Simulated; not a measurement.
Worked example: self-consistent single point of SiO2 (C222_1, 12 atoms in the cell) in the unnamed code.

Method: HSE06, default PAW files made with PBE (plane waves; the unnamed code).

```xyz
12
Lattice="2.4869 -4.5031 0.0000 2.4869 4.5031 0.0000 0.0000 0.0000 8.1357" Properties=species:S:1:pos:R:3 pbc="T T T"
Si     2.9464     1.5052     4.5775
Si     2.0275    -1.5052     0.5096
Si     2.9464    -1.5052     3.5582
Si     2.0275     1.5052     7.6261
O      1.9039     2.3195     3.6738
O      3.0699    -2.3195     7.7417
O      1.9039    -2.3195     4.4619
O      3.0699     2.3195     0.3940
O      2.4869    -1.5335     2.0339
O      2.4869     1.5335     6.1018
O      1.9358     0.0000     0.0000
O      3.0380     0.0000     4.0678
```

Reference input (self-consistent single point, DFT, PBE0, plane waves, default PAW files made with PBE): basis.ecutwfc = 420 eV; kpoints.mp_grid.grid = 4 4 2; hamiltonian.xc = pbe0; hamiltonian.pseudopotentials = {kind: paw} (the program's default PAW files); scf.occupations.method = fixed. This run's input differs from it in these lines:

Unnamed-code input:
```diff
@@ -25,3 +25,3 @@
 hamiltonian:
-  xc: pbe0
+  xc: hse06
   pseudopotentials:
```

The program printed (abridged):

```
   [... inner SCF lines left out ...]
SCF 1 stopped early in 3 iterations: F = -7096.101469 eV  dr2 = 5.57e-5
Functional: x = pbe(κ = 0.804, μ = 0.2195149727645171) + 0.25 (exact − pbe) at short range (hse, ω = 0.20786987370883472 Å⁻¹), c = pbe(β = 0.06672455060314922); HSE06 as pw.x's `hse` composes it (authors' and Libxc's form: `xc: wpbeh`)
Exchange kernel: α = 0.2500, screened, ω = 0.2079 Å⁻¹, Wigner–Seitz truncation, v(0) = 1042.0784 eV·Å³, q-mesh 4×4×2, nearest image of the exchange supercell L = 16.27 Å, pair-density grid 24×24×40, without the augmentation charges, whose exchange [...]
SCF 2 stopped early in 6 iterations: F = -7097.669500 eV  dr2 = 1.84e-6
hybrid outer 1: dexx = +2.116e-2 eV, tail = 3.32e-5 eV
Exchange kernel: α = 0.2500, screened, ω = 0.2079 Å⁻¹, Wigner–Seitz truncation, v(0) = 1042.0784 eV·Å³, q-mesh 4×4×2, nearest image of the exchange supercell L = 16.27 Å, pair-density grid 24×24×40, without the augmentation charges, whose exchange [...]
SCF 3 converged in 5 iterations: F = -7097.669685 eV  dr2 = 3.26e-9
hybrid outer 2: dexx = +3.758e-7 eV, tail = 1.34e-8 eV, Δε = 8.76e-4 eV (about 2.07e-5 eV left of the loop's levels), ΔF = 2.18e-3 eV/Å (tail 2.12e-4)
the search or the solves at the SCF's close seem to have found levels that the self-consistency loop had missed (the run counts 2) …
hybrid SCF converged: 2 outer / 11 inner (+3 warm-up), last move |dexx| = 3.76e-7 eV, tail = 1.34e-8 eV
Stability not checked (fock_operator)
Free energy (F): -7097.669685 eV
Frozen-core exchange: fock
Internal energy: -7097.669685 eV  (E = F + TS)
E sigma→0 (E₀):  -7097.669685 eV
Fermi energy:    -0.310401 eV
--- Forces (eV/Å), atoms counted from 1 ---
   [... lines left out ...]
  atom  12  O      0.02910490    -0.00000000     0.00000000
--- Stress (GPa, compression-positive) ---
        3.118577       0.000000      -0.000000
        0.000000       3.367977       0.000000
       -0.000000       0.000000       3.307571
  P = ⅓ Tr σ = 3.2647 GPa (32.647 kbar)
  The stress holds the Pulay correction. Without it, at fixed plane waves, as pw.x and ABINIT print it: P = 2.9010 GPa
```

The run converged, with 14 iterations in all over 3 SCF loops. Against the reference run the pressure moves little (3.18 to 3.26 GPa), the largest force goes from 0.159 to 0.165 eV/Å and the gap on the mesh goes from 8.119 to 7.352 eV.

The starting cell comes from a database of computed structures (which also holds hypothetical and non-ambient phases and stackings), without a prior relaxation at this level. Its lattice was rescaled by a random factor within 2.5 % of one. With a pressure of about 3 GPa the cell is away from its equilibrium volume at this level. The unnamed code's pressure includes its estimate of the finite-basis (Pulay) stress.

Cost on one core of a shared machine: roughly 3 min.
